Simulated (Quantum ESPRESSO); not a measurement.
## Worked example: self-consistent single point of ScSi (Cmcm, 4 atoms in the cell) in Quantum ESPRESSO

Level of theory: LDA (PZ), GBRV 1.5 ultrasoft (LDA) pseudopotentials (plane waves; Quantum ESPRESSO 7.5).

Input as run:

```fortran
&control
  calculation = 'scf'
  prefix = 'scsi'
  outdir = './out'
  pseudo_dir = './'
  tprnfor = .true.
  tstress = .true.
/
&system
  ibrav = 9
  A = 3.993920000
  B = 9.906980000
  C = 3.667450000
  nat = 4
  ntyp = 2
  ecutwfc = 50
  ecutrho = 400
  occupations = 'smearing'
  smearing = 'cold'
  degauss = 0.0073499
/
&electrons
  conv_thr = 1.0e-11
/
ATOMIC_SPECIES
Sc    44.9559  sc_lda_v1.uspp.F.UPF
Si    28.0850  si_lda_v1.uspp.F.UPF
ATOMIC_POSITIONS crystal
Sc   -0.139210000    0.860790000   -0.250000000
Sc   -0.860790000    0.139210000   -0.750000000
Si   -0.419440000    0.580560000   -0.250000000
Si   -0.580560000    0.419440000   -0.750000000
K_POINTS automatic
7 7 7  0 0 0
```

Log, with long lists cut:

```
     G-vector sticks info
     --------------------
     sticks:   dense  smooth     PW     G-vecs:    dense   smooth      PW
     Sum        2247    1119    355                66095    23385    4063

     bravais-lattice index     =            9
     lattice parameter (alat)  =       7.5474  a.u.
     unit-cell volume          =     489.6339 (a.u.)^3
     number of atoms/cell      =            4
     number of atomic types    =            2
     number of electrons       =        30.00
     number of Kohn-Sham states=           19
     kinetic-energy cutoff     =      50.0000  Ry
     charge density cutoff     =     400.0000  Ry
     scf convergence threshold =      1.0E-11
     mixing beta               =       0.7000
     number of iterations used =            8  plain     mixing
     Exchange-correlation= SLA  PZ   NOGX NOGC
                           (   1   1   0   0   0   0   0)

     crystal axes: (cart. coord. in units of alat)
               a(1) = (   0.500000   1.240258   0.000000 )
               a(2) = (  -0.500000   1.240258   0.000000 )
               a(3) = (   0.000000   0.000000   0.918258 )

     reciprocal axes: (cart. coord. in units 2 pi/alat)
               b(1) = (  1.000000  0.403142 -0.000000 )
               b(2) = ( -1.000000  0.403142  0.000000 )
               b(3) = (  0.000000 -0.000000  1.089018 )

     ./sc_lda_v1.uspp.F.UPF
     Pseudo is Ultrasoft + core correction, Zval = 11.0
     Using radial grid of  849 points,  6 beta functions with:
     Q(r) pseudized with  6 coefficients,  rinner =    1.200   1.200   1.200
                                                       1.200   1.200

     ./si_lda_v1.uspp.F.UPF
     Pseudo is Ultrasoft + core correction, Zval =  4.0
     Using radial grid of  899 points,  6 beta functions with:
     Q(r) pseudized with  8 coefficients,  rinner =    0.900   0.900   0.900
                                                       0.900   0.900

     atomic species   valence    mass     pseudopotential
     Sc               11.00    44.95590     Sc( 1.00)
     Si                4.00    28.08500     Si( 1.00)

      8 Sym. Ops., with inversion, found ( 4 have fractional translation)

   Cartesian axes

     site n.     atom                  positions (alat units)
         1        Sc     tau(   1) = (  -0.5000000   0.8949451  -0.2295646  )
         2        Sc     tau(   2) = (  -0.5000000  -0.8949451  -0.6886937  )
         3        Si     tau(   3) = (  -0.5000000   0.1998303  -0.2295646  )
         4        Si     tau(   4) = (  -0.5000000  -0.1998303  -0.6886937  )

     number of k points=    64  Marzari-Vanderbilt smearing, width (Ry)=  0.0073
                       cart. coord. in units 2pi/alat
        k(    1) = (   0.0000000   0.0000000   0.0000000), wk =   0.0058309
        k(    2) = (   0.0000000   0.0000000   0.1555740), wk =   0.0116618
        k(    3) = (   0.0000000   0.0000000   0.3111481), wk =   0.0116618
   [... 61 lines left out ...]

     Dense  grid:    66095 G-vectors     FFT dimensions: (  72,  72,  48)

     Smooth grid:    23385 G-vectors     FFT dimensions: (  45,  45,  32)

     Initial potential from superposition of free atoms

     starting charge      29.9947, renormalised to      30.0000

     Self-consistent Calculation

     iteration #  1     ecut=    50.00 Ry     beta= 0.70
     Davidson diagonalization with overlap
     ethr =  1.00E-02,  avg # of iterations =  2.1

     Threshold (ethr) on eigenvalues was too large:
     Diagonalizing with lowered threshold

     Davidson diagonalization with overlap
     ethr =  2.02E-04,  avg # of iterations =  4.2

     total energy              =    -208.10866020 Ry
     estimated scf accuracy    <       0.08038937 Ry

     iteration #  2     ecut=    50.00 Ry     beta= 0.70
     Davidson diagonalization with overlap
     ethr =  2.68E-04,  avg # of iterations =  5.2

     total energy              =    -208.11621151 Ry
     estimated scf accuracy    <       0.12103791 Ry

     iteration #  3     ecut=    50.00 Ry     beta= 0.70
     Davidson diagonalization with overlap
     ethr =  2.68E-04,  avg # of iterations =  4.0

     total energy              =    -208.14282119 Ry
     estimated scf accuracy    <       0.00145750 Ry

   [... 6 blocks of this kind left out ...]

     iteration # 10     ecut=    50.00 Ry     beta= 0.70
     Davidson diagonalization with overlap
     ethr =  1.10E-11,  avg # of iterations =  4.6

     total energy              =    -208.14334451 Ry
     estimated scf accuracy    <          6.2E-11 Ry

     iteration # 11     ecut=    50.00 Ry     beta= 0.70
     Davidson diagonalization with overlap
     ethr =  2.08E-13,  avg # of iterations =  7.0

     End of self-consistent calculation

          k = 0.0000 0.0000 0.0000 (  2939 PWs)   bands (ev):

   -38.6071 -38.5692 -17.6475 -17.5610 -17.5252 -17.5158 -17.4322 -17.4187
    -0.7838   4.2235   6.9429   7.9062   8.5648   8.9620  10.1573  10.7906
    11.4663  11.9640  11.9982

          k = 0.0000 0.0000 0.1556 (  2927 PWs)   bands (ev):

   -38.6043 -38.5701 -17.6357 -17.5575 -17.5263 -17.5253 -17.4415 -17.4389
    -0.5596   4.2777   7.0665   7.1035   7.9177  10.0164  10.0292  10.1001
    11.3199  12.0147  12.4075

   [... 62 blocks of this kind left out ...]

     the Fermi energy is    10.1218 ev

!    total energy              =    -208.14334451 Ry
     estimated scf accuracy    <          9.9E-12 Ry
     smearing contrib. (-TS)   =      -0.00022832 Ry
     internal energy E=F+TS    =    -208.14311619 Ry

     The total energy is F=E-TS. E is the sum of the following terms:
     one-electron contribution =     -71.18068924 Ry
     hartree contribution      =      44.94572251 Ry
     xc contribution           =     -35.16082419 Ry
     ewald contribution        =    -146.74732526 Ry

     convergence has been achieved in  11 iterations

     Forces acting on atoms (cartesian axes, Ry/au):

     atom    1 type  1   force =     0.00000000    0.00334976    0.00000000
     atom    2 type  1   force =     0.00000000   -0.00334976    0.00000000
     atom    3 type  2   force =     0.00000000    0.00302933    0.00000000
     atom    4 type  2   force =    -0.00000000   -0.00302933   -0.00000000

     Total force =     0.006387     Total SCF correction =     0.000003

          total   stress  (Ry/bohr**3)                   (kbar)     P=      -56.22
  -0.00041733  -0.00000000   0.00000000          -61.39       -0.00        0.00
   0.00000000  -0.00038252   0.00000000            0.00      -56.27        0.00
   0.00000000   0.00000000  -0.00034661            0.00        0.00      -50.99

   JOB DONE.
```

The run converged in 11 iterations.

The starting cell comes from a database of computed structures (which also holds hypothetical and non-ambient phases and stackings), without a prior relaxation at this level. With a pressure of about -6 GPa the cell is away from its equilibrium volume at this level.

Cost on one core of a shared machine: roughly 2 min.
